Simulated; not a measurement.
Defect: In-vacancy pair (In on one host Si site, one Si site vacant) in silicon, charge state -1. The step: a nearby Si atom hops onto the vacant site (In-vacancy distance between ideal sites 3.87 → 5.96 Å); the atom moves 1.76 Å along (-0.27, -0.12, -0.12) of the unit cell; the moving atom starts with neighbours 2 Si at 2.38, Si at 2.53, Si at 2.65 Å and ends with 2 Si at 2.40, Si at 2.44, Si at 2.83 Å. DFT values are from the program (plane-wave PAW, 420 eV unless said) in a cell of 216 host sites, spin-restricted, static, with no finite-size correction. The charge state is imposed; whether it is stable for some Fermi level was not computed. Forms of the defect that were not tried may lie lower. The start lies 1.12 eV above the lowest site run (PBE). On the k-point mesh the defect's levels are only partly filled at one site or more. For the PBE band: the program found a first-order saddle point.

| Level | Forward barrier (eV) | Cost of the band or of the saddle's single point |
|---|---|---|
| PBE, one k-point at (0.250, 0.250, 0.250), band relaxed | 0.60 | very roughly 9 core-hours |
| PBE, a 2×2×2 k-point mesh shifted by half a step, same geometries | 0.50 | very roughly 40 core-minutes |
| r2SCAN at 500 eV, one k-point at (0.250, 0.250, 0.250), same geometries | [?] | about 18 core-minutes (a rough figure) |

**Question.** Complete the blanks.

**Answer.** 
- r2SCAN at 500 eV, one k-point at (0.250, 0.250, 0.250), same geometries, Forward barrier (eV): 0.74

The program is a code for electronic structure.
